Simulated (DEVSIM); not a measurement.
System: Pd/ZrO2/n-Ge capacitor, at 400 K.

| layer (left to right) | material | thickness (nm) | Nd (cm⁻³) |
|---|---|---|---|
| 1 | ZrO2 | 4.70 | - |
| 2 | Ge | 470 | 1.6e18 |

Metal gate on the left, work function 5.2 eV. Fixed charge at the semiconductor interface 4.9e11 cm⁻² (in units of +e); no interface traps.

The device is made up for the run: typed textbook-type constants, with dimensions and the other settings drawn at random. Values at 300 K; Nc and Nv go as T^1.5, mobilities as T to minus their exponent, the gap by Varshni's rule with the affinity fixed.

```
parameter         ZrO2        Ge
----------------  ----  --------
gap (eV)           5.7     0.664
affinity (eV)      2.6         4
permittivity        25        16
Nc (cm⁻³)            -   1.04e19
Nv (cm⁻³)            -      6e18
Varshni α (eV/K)     -  0.000477
Varshni β (K)        -       235
```

Model (solved in DEVSIM): 1D Poisson equation in equilibrium, Boltzmann statistics, complete ionisation; no quantum confinement or tunnelling. Metal contacts follow the ideal Schottky-Mott rule: no Fermi-level pinning, no interface dipoles.

Base results: threshold voltage (band bending 2φF) (V) 0.49; minimum of the low-frequency capacitance (μF/cm²) 0.654; flat-band voltage (V) 1.10.

Task: What follows from this one change: substrate doping 1.6e+18 → 1.6e+17 cm^-3?

Result: threshold voltage (band bending 2φF) 0.49 → 0.67 V; minimum of the low-frequency capacitance 0.654 → 0.299 μF/cm²; flat-band voltage 1.10 → 1.02 V.

Task: What follows from this one change: gate work function 5.2 → 5.05 eV?

Result: threshold voltage (band bending 2φF) 0.49 → 0.34 V; minimum of the low-frequency capacitance little changed (0.654 μF/cm²); flat-band voltage 1.10 → 0.95 V.

Task: What follows from this one change: interface trap density 0 → 2e+12 cm^-2 eV^-1?

Result: threshold voltage (band bending 2φF) little changed (0.49 V); minimum of the low-frequency capacitance 0.654 → 0.878 μF/cm²; flat-band voltage 1.10 → 1.13 V.
